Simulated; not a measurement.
## Amorphous Ga$_{40}$O$_{60}$

The cell was made by melting and quenching with the CHGNet potential and then relaxed with DFT. O atoms were pushed apart under 1.9 Å during the dynamics, to hinder bonds among them. The hot cell started wider than the set density and was brought back towards it in steps. It is the lowest in DFT energy of 4 quenches. It is a model cell: composition and starting density were chosen by hand, and all elements were melted together. No dispersion term was used. It was annealed in between by ab initio MD, 121 steps of 2.0 fs from 1320 K.

Methods: PBE, scalar-relativistic without spin-orbit coupling; r2SCAN, scalar-relativistic without spin-orbit coupling; HSE06, scalar-relativistic without spin-orbit coupling. Geometry, pressure, stress and energy are those of the PBE run. Its sampling: a 2×2×2 Γ-centred mesh; Fermi-Dirac width 0.02 eV; no spin polarisation. Other functionals are single points at the zone centre (r2SCAN at 500 eV; exact exchange cut at the cell's faces), free to take moments where seeds were set. At PBE the levels at the filled edge of the gap are localised (band-tail or defect states), and the nearest spread-out levels lie 1.9 eV apart at the zone centre.

The number of atoms in the cell is 100 and the density (volume relaxed, without dispersion) comes out as 5.14 g/cm³. The volume per atom is 12.11 Å^3, the pressure on a 2×2×2 Γ-centred mesh comes out as 1.1 kbar and the largest force and stress component on that mesh (the relaxation ran on the zone centre alone) is 0.04 eV/Å and 0.1 GPa. The energy relative to beta Ga2O3 (lowest mix at this level among the phases computed, not always the ambient ones) comes out as 0.127 eV/atom and the level gap on a 2×2×2 Γ-centred mesh (PBE) comes out as 1.38 eV. The level gap at the zone centre (PBE) is 1.38 eV and the level gap at the zone centre (r2SCAN) is 1.92 eV. The level gap at the zone centre (HSE06) is 3.07 eV.

Cut-offs for bonds: Ga-Ga 2.68 Å, Ga-O 2.34 Å, O-O 1.58 Å. Two cations that share two anions don't count as bonded, nor two that share one unless they lie closer than Ga-Ga 2.61 Å.

| Property | Result |
|---|---|
| Mean coordination of Ga by anions | 4.60 (20 with 4, 16 with 5, 4 with 6) |
| Mean coordination of O | 3.07 (2 with 2, 52 with 3, 6 with 4) |
| Mean Ga-O bond | 1.942 Å (spread 0.092 Å, 184 counted) |
| Bond angle at Ga | mean 107.1°, spread 23.5° |

Its density started from a set value of 5.09 g/cm³. The quench (nominally 350 K/ps over its main leg) was far faster than any real one, so the model tends to hold more defects than a real film. A cell of this size samples the disorder only roughly. Volume and shape were free in the relaxation.
